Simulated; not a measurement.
Base system: InPd in the CsCl type structure (space group Pm-3m, No. 221; a = 3.248 Å; relaxed with 0.1 eV smearing). Axes: x, y, z lie along the cube axes.

All numbers come from PBEsol, no SOC.

Strains are applied to the cell and any free atomic positions relax.

One change was made to it. Results:

```csv
quantity,base,after
shortest interatomic distance,2.813 Å,2.807 Å
energy relative to the base (free energy F),0 meV/atom,+0.1 meV/atom
```

**Question.** What was done to the base?
A) tensor shear ε_xy = +0.86 %
B) tensor shear ε_xy = +1.43 %
C) tensor shear ε_xy = +2.00 %
D) tensor shear ε_xy = +1.14 %
E) tensor shear ε_xy = +0.29 %

**Answer.** E, tensor shear ε_xy = +0.29 %. For comparison, the shortest interatomic distance in the other runs: tensor shear ε_xy = +1.14 % gives 2.792 Å; tensor shear ε_xy = +0.86 % gives 2.797 Å; tensor shear ε_xy = +1.43 % gives 2.786 Å; tensor shear ε_xy = +2.00 % gives 2.775 Å.

No phonon test of stability was made. The final runs are not spin-polarised.
